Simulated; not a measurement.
**A computed series for HfB2: response to strain**

Take HfB2 (space group P6/mmm, No. 191; a = 3.146 Å, c = 3.486 Å; relaxed with 0.1 eV smearing) as the base. Axes: x lies along a and z along c of the hexagonal cell.

Strains are applied to the cell and any free atomic positions relax.

All numbers come from an electronic-structure code, PBE, PAW, cutoff 420 eV, without spin-orbit coupling.

Candidates:
(a) uniaxial strain ε_xx = +3.00 %
(b) uniaxial strain ε_xx = +2.00 %
(c) uniaxial strain ε_xx = −3.00 %

Notes on the quantities. energy relative to the base: free energy F.

Problem. Order them by energy relative to the base, highest first.

Solution. (c) uniaxial strain ε_xx = −3.00 % (+18 meV/atom), (a) uniaxial strain ε_xx = +3.00 % (+16 meV/atom), (b) uniaxial strain ε_xx = +2.00 % (+7.1 meV/atom)

Whether these cells are dynamically stable was not tested. The final runs are not spin-polarised.
